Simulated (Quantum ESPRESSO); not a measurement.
## Input and output of a self-consistent single point for Zr3Sc (P6_3/mmc, 8 atoms in the cell) (Quantum ESPRESSO)

Method of the run: LDA (PW92), PseudoDojo standard norm-conserving (LDA) pseudopotentials (plane waves; Quantum ESPRESSO).

Input as run:

```fortran
&CONTROL
    calculation = 'scf'
    prefix = 'pwscf'
    outdir = './out'
    pseudo_dir = './'
    tprnfor = .true.
    tstress = .true.
/
&SYSTEM
    ibrav = 4
    celldm(1) = 12.32105218
    celldm(3) = 0.7864500383
    nat = 8
    ntyp = 2
    ecutwfc = 80
    occupations = 'smearing'
    smearing = 'fermi-dirac'
    degauss = 0.0073499
/
&ELECTRONS
    conv_thr = 1e-10
/
ATOMIC_SPECIES
Zr    91.2240  Zr.upf
Sc    44.9559  Sc.upf
ATOMIC_POSITIONS {crystal}
Zr    0.16725000    0.83275000    0.25000000
Zr    0.83275000    0.16725000    0.75000000
Zr    0.33450000    0.16725000    0.75000000
Zr    0.66550000    0.83275000    0.25000000
Zr    0.16725000    0.33450000    0.25000000
Zr    0.83275000    0.66550000    0.75000000
Sc    0.33333333    0.66666667    0.75000000
Sc    0.66666667    0.33333333    0.25000000
K_POINTS {automatic}
3 3 4  0 0 0
```

Output, abridged:

```
     G-vector sticks info
     --------------------
     sticks:   dense  smooth     PW     G-vecs:    dense   smooth      PW
     Sum        3343    3343    925               123133   123133   18017

     bravais-lattice index     =            4
     lattice parameter (alat)  =      12.3211  a.u.
     unit-cell volume          =    1273.9288 (a.u.)^3
     number of atoms/cell      =            8
     number of atomic types    =            2
     number of electrons       =        94.00
     number of Kohn-Sham states=           56
     kinetic-energy cutoff     =      80.0000  Ry
     charge density cutoff     =     320.0000  Ry
     scf convergence threshold =      1.0E-10
     mixing beta               =       0.7000
     number of iterations used =            8  plain     mixing
     Exchange-correlation= SLA  PW   NOGX NOGC
                           (   1   4   0   0   0   0   0)

     crystal axes: (cart. coord. in units of alat)
               a(1) = (   1.000000   0.000000   0.000000 )
               a(2) = (  -0.500000   0.866025   0.000000 )
               a(3) = (   0.000000   0.000000   0.786450 )

     reciprocal axes: (cart. coord. in units 2 pi/alat)
               b(1) = (  1.000000  0.577350 -0.000000 )
               b(2) = (  0.000000  1.154701  0.000000 )
               b(3) = (  0.000000 -0.000000  1.271537 )

     ./Zr.upf
     Pseudo is Norm-conserving + core correction, Zval = 12.0
     Using radial grid of 1584 points,  6 beta functions with:

     ./Sc.upf
     Pseudo is Norm-conserving + core correction, Zval = 11.0
     Using radial grid of 1622 points,  6 beta functions with:

     atomic species   valence    mass     pseudopotential
     Zr               12.00    91.22400     Zr( 1.00)
     Sc               11.00    44.95590     Sc( 1.00)

     24 Sym. Ops., with inversion, found (12 have fractional translation)

   Cartesian axes

     site n.     atom                  positions (alat units)
         1        Zr     tau(   1) = (  -0.2491250   0.7211827   0.1966125  )
         2        Zr     tau(   2) = (   0.7491250   0.1448427   0.5898375  )
         3        Zr     tau(   3) = (   0.2508750   0.1448427   0.5898375  )
         4        Zr     tau(   4) = (   0.2491250   0.7211827   0.1966125  )
         5        Zr     tau(   5) = (   0.0000000   0.2896855   0.1966125  )
         6        Zr     tau(   6) = (   0.5000000   0.5763399   0.5898375  )
         7        Sc     tau(   7) = (  -0.0000000   0.5773503   0.5898375  )
         8        Sc     tau(   8) = (   0.5000000   0.2886751   0.1966125  )

     number of k points=     9  Fermi-Dirac smearing, width (Ry)=  0.0073
                       cart. coord. in units 2pi/alat
        k(    1) = (   0.0000000   0.0000000   0.0000000), wk =   0.0555556
        k(    2) = (   0.0000000   0.0000000   0.3178841), wk =   0.1111111
        k(    3) = (   0.0000000   0.0000000  -0.6357683), wk =   0.0555556
        k(    4) = (   0.0000000   0.3849002   0.0000000), wk =   0.3333333
        k(    5) = (   0.0000000   0.3849002   0.3178841), wk =   0.6666667
        k(    6) = (   0.0000000   0.3849002  -0.6357683), wk =   0.3333333
        k(    7) = (   0.3333333   0.5773503   0.0000000), wk =   0.1111111
        k(    8) = (   0.3333333   0.5773503   0.3178841), wk =   0.2222222
        k(    9) = (   0.3333333   0.5773503  -0.6357683), wk =   0.1111111

     Dense  grid:   123133 G-vectors     FFT dimensions: (  72,  72,  60)

     Initial potential from superposition of free atoms

     starting charge      93.9836, renormalised to      94.0000

     Self-consistent Calculation

     iteration #  1     ecut=    80.00 Ry     beta= 0.70
     Davidson diagonalization with overlap
     ethr =  1.00E-02,  avg # of iterations =  2.7

     Threshold (ethr) on eigenvalues was too large:
     Diagonalizing with lowered threshold

     Davidson diagonalization with overlap
     ethr =  7.51E-05,  avg # of iterations =  8.7

     total energy              =    -801.63713392 Ry
     estimated scf accuracy    <       0.13170227 Ry

     iteration #  2     ecut=    80.00 Ry     beta= 0.70
     Davidson diagonalization with overlap
     ethr =  1.40E-04,  avg # of iterations =  4.7

     total energy              =    -801.64292631 Ry
     estimated scf accuracy    <       0.05983220 Ry

     iteration #  3     ecut=    80.00 Ry     beta= 0.70
     Davidson diagonalization with overlap
     ethr =  6.37E-05,  avg # of iterations =  7.1

     total energy              =    -801.65022557 Ry
     estimated scf accuracy    <       0.14337456 Ry

   [... 12 blocks of this kind left out ...]

     iteration # 16     ecut=    80.00 Ry     beta= 0.70
     Davidson diagonalization with overlap
     ethr =  2.58E-13,  avg # of iterations =  4.3

     total energy              =    -801.66865137 Ry
     estimated scf accuracy    <          1.2E-10 Ry

     iteration # 17     ecut=    80.00 Ry     beta= 0.70
     Davidson diagonalization with overlap
     ethr =  1.23E-13,  avg # of iterations =  5.2

     End of self-consistent calculation

          k = 0.0000 0.0000 0.0000 ( 15441 PWs)   bands (ev):

   -36.2513 -36.2307 -36.0636 -36.0008 -36.0008 -35.9817 -35.9509 -35.9509
   -15.2569 -15.2059 -15.2025 -15.2025 -15.1665 -15.1665 -14.4909 -14.4255
   -14.3181 -14.2607 -14.2607 -14.1944 -14.1944 -14.1899 -14.1899 -14.0554
   -13.9430 -13.9430 -13.8271 -13.8271 -13.8122 -13.8087 -13.7994 -13.7994
     7.0759   9.8568  10.2632  10.2921  10.3313  10.3313  10.4755  10.4755
    10.4963  10.9843  10.9843  12.1876  12.1876  12.5920  13.0761  13.2203
    13.2203  13.2500  13.6197  13.6197  13.7276  13.7903  13.7904  13.9050

          k = 0.0000 0.0000 0.3179 ( 15430 PWs)   bands (ev):

   -36.2443 -36.2304 -36.0558 -35.9971 -35.9935 -35.9935 -35.9582 -35.9582
   -15.2350 -15.2175 -15.2094 -15.2094 -15.1800 -15.1800 -14.4741 -14.4545
   -14.3253 -14.3253 -14.2571 -14.2571 -14.2226 -14.0604 -14.0604 -14.0201
   -13.9137 -13.9137 -13.9130 -13.8456 -13.8304 -13.8304 -13.8016 -13.8016
     7.5640   9.6521   9.7996  10.0128  10.0128  10.2612  10.5687  10.5687
    11.4787  11.6052  11.6052  11.7675  11.7675  11.7896  13.0558  13.4559
    13.4559  13.5124  13.5527  13.7403  13.7403  13.7786  13.7787  13.9609

   [... 7 blocks of this kind left out ...]

     the Fermi energy is    12.4707 ev

!    total energy              =    -801.66865137 Ry
     estimated scf accuracy    <          4.3E-14 Ry
     smearing contrib. (-TS)   =      -0.01569369 Ry
     internal energy E=F+TS    =    -801.65295768 Ry

     The total energy is F=E-TS. E is the sum of the following terms:
     one-electron contribution =    -185.57920502 Ry
     hartree contribution      =     124.30675110 Ry
     xc contribution           =    -151.56083855 Ry
     ewald contribution        =    -588.81966521 Ry

     convergence has been achieved in  17 iterations

     Forces acting on atoms (cartesian axes, Ry/au):

     atom    1 type  1   force =    -0.00311902    0.00180077    0.00000000
     atom    2 type  1   force =     0.00311902   -0.00180077   -0.00000000
     atom    3 type  1   force =    -0.00311902   -0.00180077    0.00000000
     atom    4 type  1   force =     0.00311902    0.00180077    0.00000000
     atom    5 type  1   force =     0.00000000   -0.00360154    0.00000000
     atom    6 type  1   force =     0.00000000    0.00360154   -0.00000000
     atom    7 type  2   force =     0.00000000    0.00000000    0.00000000
     atom    8 type  2   force =    -0.00000000   -0.00000000    0.00000000

     Total force =     0.008822     Total SCF correction =     0.000001

          total   stress  (Ry/bohr**3)                   (kbar)     P=      -67.98
  -0.00048380  -0.00000000   0.00000000          -71.17       -0.00        0.00
  -0.00000000  -0.00048380   0.00000000           -0.00      -71.17        0.00
   0.00000000   0.00000000  -0.00041885            0.00        0.00      -61.61

   JOB DONE.
```

The run converged in 17 iterations.

The starting cell comes from a database of computed structures (which also holds hypothetical and non-ambient phases and stackings), without a prior relaxation at this level. With a pressure of about -7 GPa the cell is away from its equilibrium volume at this level.

Cost on one core of a shared machine: roughly 6 min.
